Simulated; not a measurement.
Ge on the Al site (broken-bond start) in wurtzite AlN (start: the Al site; started 0.95 Å off site, one bond broken, along c; 96-site cell, 2×2×2 shifted sampling). Level of theory: PBE, PAW (plane waves to 420 eV). Total energies of the localised charge states, counted from that of charge +1, and their image corrections (point charge with alignment); the host's valence-band maximum lies at 6.942 eV on the cells' energy zero and its gap is 4.03 eV.

| charge | moment (μB) | E − E(first) (eV) | correction (eV) |
|---|---|---|---|
| +1 | not spin-polarised | 0.000 | 0.318 |
| 0 | 1.0 | 11.213 | 0.000 |
| −1 | not spin-polarised | 21.357 | 0.073 |

Derive the transition levels above the valence-band maximum and say which of them are thermodynamic.

A level is the Fermi energy at which two charges have equal formation energy: ε(q/q′) = [E(q′) + corr(q′) − E(q) − corr(q)] / (q − q′) − E_VBM.
ε(+1/0) = [(11.213 + 0.000) − (0.000 + 0.318)] / 1 − 6.942 = 3.95 eV
ε(0/−1) = [(21.357 + 0.073) − (11.213 + 0.000)] / 1 − 6.942 = 3.27 eV
Charge 0 lies above the lower envelope where its neighbours cross, so the level that counts is ε(+1/−1) = [(21.357 + 0.073) − (0.000 + 0.318)] / 2 − 6.942 = 3.61 eV.
Thermodynamic levels at least 0.1 eV inside the gap: (+1/−1) at 3.61 eV. They hold to tenths of an eV in this cell. Only the charges listed were compared. The geometries come from one start. Flagged in the runs: a host whose relaxation on this sampling wasn't shown to rest, a strain field that reaches the edge of the cell.
